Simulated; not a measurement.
A working input for the (100) slab of Ga (cut from a parent of space group no. 64; 16 atoms in the cell) (DFT, PBE, plane waves, PAW files):

Input:
```yaml
# Ga
crystal:
  lattice:
    - [4.60105500, 0.00000000, 0.00000000]
    - [0.00000000, 7.67396000, 0.00000000]
    - [0.00000000, 0.00000000, 16.64810000]
  atoms:
    - { symbol: Ga, position: [0.41540000, 0.84430000, 0.30033500] }
    - { symbol: Ga, position: [0.58460000, 0.15570000, 0.30033500] }
    - { symbol: Ga, position: [0.91540000, 0.65570000, 0.30033500] }
    - { symbol: Ga, position: [0.08460000, 0.34430000, 0.30033500] }
    - { symbol: Ga, position: [0.41540000, 0.34430000, 0.43344300] }
    - { symbol: Ga, position: [0.58460000, 0.65570000, 0.43344300] }
    - { symbol: Ga, position: [0.91540000, 0.15570000, 0.43344300] }
    - { symbol: Ga, position: [0.08460000, 0.84430000, 0.43344300] }
    - { symbol: Ga, position: [0.41540000, 0.84430000, 0.56655700] }
    - { symbol: Ga, position: [0.58460000, 0.15570000, 0.56655700] }
    - { symbol: Ga, position: [0.91540000, 0.65570000, 0.56655700] }
    - { symbol: Ga, position: [0.08460000, 0.34430000, 0.56655700] }
    - { symbol: Ga, position: [0.41540000, 0.34430000, 0.69966500] }
    - { symbol: Ga, position: [0.58460000, 0.65570000, 0.69966500] }
    - { symbol: Ga, position: [0.91540000, 0.15570000, 0.69966500] }
    - { symbol: Ga, position: [0.08460000, 0.84430000, 0.69966500] }
basis:
  ecutwfc: 420.0
kpoints:
  mp_grid: { grid: [5, 3, 1] }
hamiltonian:
  xc: pbe
  pseudopotentials: { paw: { folder: ./paw }, kind: paw }
scf:
  occupations: { method: methfessel_paxton, width: 0.05 }
output:
  forces: true
  eigenvalues: true
  stress: true
```

The run converged in 11 iterations: free energy E − TS (on the zero of these files) -60525.9246 eV; Fermi level (on the code's own zero) 2.70 eV; pressure averaged over the cell with its vacuum 0.10 GPa; largest force (vector length) 0.522 eV/Å. Each of these slips is then made, one at a time:

(1)
```diff
+  max_iter: 40
+  convergence: { dr2_threshold: 1.0e-22 eV }
```

(2)
```diff
-# Ga
+# Ga17
+    - { symbol: Ga, position: [0.08578300, 0.28766000, 0.31517600] }
```

(3)
```diff
-    - [4.60105500, 0.00000000, 0.00000000]
-    - [0.00000000, 7.67396000, 0.00000000]
-    - [0.00000000, 0.00000000, 16.64810000]
+    - [2.43477300, 0.00000000, 0.00000000]
+    - [0.00000000, 4.06088500, 0.00000000]
+    - [0.00000000, 0.00000000, 8.80979500]
```

Question: How does each altered input end?

Answer: 
(1) A threshold far tighter than needed, beside a limit on iterations. The run converged in 26 iterations, and against the sound input the free energy stays essentially unchanged (within 1 meV/atom) and the largest force stays at 0.522 eV/Å. It cost iterations: the sound input took 11.

(2) One atom entered twice, the second time at a slightly shifted position, so that two nuclei nearly coincide. The run converged in 13 iterations without an error; against the sound input the free energy rises by 107 eV/atom and the largest force goes from 0.522 to 8370 eV/Å.

(3) Cell lengths in the wrong unit (bohr against Å). The run converged in 14 iterations without an error; against the sound input the free energy goes up by 66.9 eV/atom and the largest force goes from 0.522 to 131.6 eV/Å.

The starting cell comes from a database of computed structures (which also holds hypothetical and non-ambient phases and stackings), without a prior relaxation at this level. The slab is cut from that crystal, and its faces are unrelaxed. Its lattice was rescaled in the plane by a random factor within 2.5 % of one.

Left out of this page: 4 runs of the series outside the window shown, repeating another row's setting, or not comparable.
